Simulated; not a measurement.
Start of a relaxation of fcc Ir (0 0 1) on zinc-blende BN (0 0 1) (film strained to the substrate, started from cuts of the bulks and a machine-learned relaxation), prepared with a machine-learned potential:

```xyz
99
Lattice="5.7314 0.0000 -0.0215 0.0000 5.7314 0.0137 -1.4373 -0.7007 25.1137" Properties=species:S:1:pos:R:3 pbc="T T T"
B      4.5711     3.5560     3.4078
B      2.2991     4.6996     3.4209
B      3.4369     1.2626     3.4026
B      1.1456     2.4053     3.4304
B     -0.0100     0.1199     3.4277
B      5.1590     1.8499     1.5707
B      2.8311     2.9522     1.5814
B      4.0203     5.3230     1.5710
B      1.6922     0.6860     1.6007
B      0.5551     4.1332     1.6401
B      4.6027     3.5418     7.0436
B      2.3087     4.6871     7.0557
B      3.4567     1.2481     7.0448
B      1.1638     2.3940     7.0539
B      0.0171     0.1033     7.0531
B      5.1639     1.8303     5.2227
B      2.8731     2.9729     5.2358
B      4.0184     5.2678     5.2371
B      1.7280     0.6804     5.2318
B      0.5803     4.1211     5.2425
B      4.6233     3.5287    10.6861
B      2.3311     4.6652    10.6937
B      3.4821     1.2415    10.6677
B      1.1861     2.3928    10.6893
B      0.0366     0.0858    10.6790
B      5.1884     1.8168     8.8540
B      2.8949     2.9628     8.8630
B      4.0388     5.2531     8.8671
B      1.7482     0.6689     8.8666
B      0.6000     4.1081     8.8748
B     -0.5133     1.7883    12.5226
B      2.9531     2.9249    12.5288
B      4.0553     5.2570    12.5062
B      1.7684     0.6635    12.4713
B      0.5875     4.1150    12.5303
N      3.9955     2.4126     2.5344
N      1.7238     3.5541     2.5687
N      2.8689     0.1167     2.5338
N      0.5619     1.2662     2.5760
N      5.1314     4.7110     2.5557
N      3.4117     4.1373     0.7392
N      1.0993     5.2677     0.8019
N      2.2196     1.8413     0.7919
N      0.0003     3.0142     0.7936
N      4.6346     0.6969     0.7505
N      4.0238     2.3985     6.1448
N      1.7297     3.5436     6.1538
N      2.8767     0.1051     6.1434
N      0.5849     1.2521     6.1513
N      5.1710     4.6921     6.1434
N      3.4398     4.1239     4.3554
N      1.1501     5.2699     4.3571
N      2.2974     1.8289     4.3501
N     -0.0026     2.9808     4.3571
N      4.5820     0.6888     4.3409
N      4.0479     2.3904     9.7412
N      1.7522     3.5336     9.7503
N      2.8975     0.0898     9.7470
N      0.6085     1.2424     9.7571
N      5.1882     4.6746     9.7434
N      3.4602     4.1122     7.9491
N      1.1675     5.2590     7.9625
N      2.3154     1.8179     7.9504
N      0.0232     2.9650     7.9592
N      4.6075     0.6726     7.9400
N      4.0628     2.2982    13.3237
N      1.7781     3.5165    13.3671
N      2.9036     0.1128    13.3041
N      0.6526     1.2131    13.3231
N     -0.5162     4.7259    13.3310
N      3.4807     4.0883    11.5619
N      1.1867     5.2320    11.5508
N      2.3414     1.8237    11.5350
N      0.0444     2.9618    11.5690
N      4.6305     0.6607    11.5155
Ir     0.5173     3.5829    17.0285
Ir     3.1523     3.5139    16.9645
Ir     0.4969     0.5752    16.8126
Ir     3.1538     0.6861    16.7551
Ir    -0.9331     4.8315    15.2306
Ir     2.1491     4.8704    14.8807
Ir    -1.1602     2.2141    15.2381
Ir     1.4403     2.1755    14.9047
Ir     0.3659     3.4845    20.3639
Ir     3.4342     3.4650    20.4475
Ir     0.3637     0.6398    20.5601
Ir     3.4276     0.7326    20.6466
Ir    -1.0958     5.0473    18.6500
Ir     1.9243     5.0384    18.8645
Ir    -0.9865     1.9900    18.5753
Ir     1.9088     1.9783    18.7799
Ir     0.6116     3.8296    24.3326
Ir     3.3057     3.1002    24.3293
Ir     0.6379     0.7211    24.0141
Ir     3.2563     0.4817    23.9619
Ir    -0.9464    -0.8940    22.3958
Ir     1.9030    -0.8862    22.1773
Ir    -0.8503     2.1713    22.4594
Ir     1.8625     2.1988    22.2545
```

Method: PBE (plane waves to 420 eV, PAW). Spin–orbit coupling is left out; the runs are not spin-polarised. Its k-point mesh 5×5×1, Fermi–Dirac width 0.05 eV.

Held fixed: cell quantities a, b, gamma; free forces relaxed under 0.04 eV/Å.

Problem. What does it relax into, and how much energy is released?

Solution. The energy falls by 1.135 eV, and the end has space group P1.

```xyz
99
Lattice="5.7313 0.0001 -0.0422 0.0000 5.7313 0.0213 -1.5269 -0.6679 25.3885" Properties=species:S:1:pos:R:3 pbc="T T T"
B      4.5447     3.5770     3.4819
B      2.2656     4.7134     3.5031
B      3.4051     1.2795     3.4797
B      1.1189     2.4229     3.5077
B     -0.0400     0.1362     3.5077
B      5.1353     1.8785     1.6444
B      2.8223     2.9881     1.6422
B      3.9600     5.3163     1.6423
B      1.6479     0.6941     1.6663
B      0.5262     4.1521     1.7104
B      4.5786     3.5589     7.1086
B      2.2851     4.7046     7.1299
B      3.4322     1.2658     7.1096
B      1.1398     2.4117     7.1290
B     -0.0067     0.1200     7.1297
B      5.1373     1.8477     5.2856
B      2.8459     2.9912     5.3087
B      3.9914     5.2856     5.3090
B      1.6999     0.6977     5.3066
B      0.5529     4.1384     5.3258
B      4.6052     3.5450    10.7378
B      2.3079     4.6845    10.7569
B      3.4619     1.2587    10.7306
B      1.1713     2.4053    10.7565
B      0.0174     0.0997    10.7517
B      5.1668     1.8330     8.9107
B      2.8733     2.9790     8.9298
B      4.0168     5.2704     8.9320
B      1.7261     0.6860     8.9337
B      0.5790     4.1244     8.9509
B     -0.5205     1.7943    12.5930
B      2.9174     2.9690    12.5965
B      4.0268     5.2821    12.5731
B      1.7532     0.6727    12.5491
B      0.5893     4.1067    12.6180
N      3.9676     2.4307     2.5750
N      1.6920     3.5662     2.6063
N      2.8292     0.1351     2.5752
N      0.5328     1.2829     2.6134
N      5.1049     4.7310     2.5853
N      3.3843     4.1554     0.7784
N      1.0797     5.2738     0.8625
N      2.1786     1.8411     0.8159
N     -0.0402     3.0369     0.8623
N      4.5912     0.7380     0.7932
N      3.9989     2.4162     6.2039
N      1.7055     3.5613     6.2233
N      2.8518     0.1224     6.2037
N      0.5597     1.2692     6.2227
N      5.1453     4.7088     6.2025
N      3.4120     4.1417     4.4054
N      1.1197     5.2866     4.4192
N      2.2680     1.8464     4.4038
N     -0.0272     2.9970     4.4191
N      4.5558     0.7058     4.3828
N      4.0282     2.4045     9.8241
N      1.7329     3.5484     9.8439
N      2.8776     0.1092     9.8300
N      0.5882     1.2560     9.8509
N      5.1688     4.6922     9.8242
N      3.4381     4.1287     8.0244
N      1.1457     5.2750     8.0468
N      2.2930     1.8352     8.0256
N      0.0009     2.9815     8.0453
N      4.5851     0.6894     8.0052
N      4.0730     2.3270    13.4124
N      1.7597     3.5348    13.4715
N      2.8785     0.1110    13.3868
N      0.6407     1.2294    13.4069
N     -0.5546     4.7412    13.4557
N      3.4643     4.1108    11.6532
N      1.1641     5.2480    11.6642
N      2.3285     1.8352    11.6425
N      0.0284     2.9723    11.6740
N      4.6119     0.6758    11.6141
Ir     0.4209     3.4888    17.0726
Ir     3.1537     3.5544    17.0532
Ir     0.4122     0.6517    16.9689
Ir     3.1599     0.6616    16.9486
Ir    -0.9415     4.8608    15.3359
Ir     2.1307     4.8774    14.9609
Ir    -1.2414     2.1947    15.3277
Ir     1.4118     2.1804    14.9562
Ir     0.3392     3.5032    20.7409
Ir     3.2899     3.5126    20.7193
Ir     0.3553     0.6061    20.7726
Ir     3.2744     0.6773    20.7515
Ir    -1.1002     4.9743    18.8915
Ir     1.7962     4.9900    18.9128
Ir    -1.0294     2.0557    18.8800
Ir     1.8054     2.0395    18.9021
Ir     0.4998     3.8520    24.6896
Ir     3.1933     3.1327    24.6681
Ir     0.5092     0.7794    24.3272
Ir     3.1746     0.4790    24.3054
Ir    -1.0410    -0.8573    22.6737
Ir     1.7954    -0.8631    22.5579
Ir    -1.0315     2.1263    22.6841
Ir     1.8611     2.1352    22.5691
```
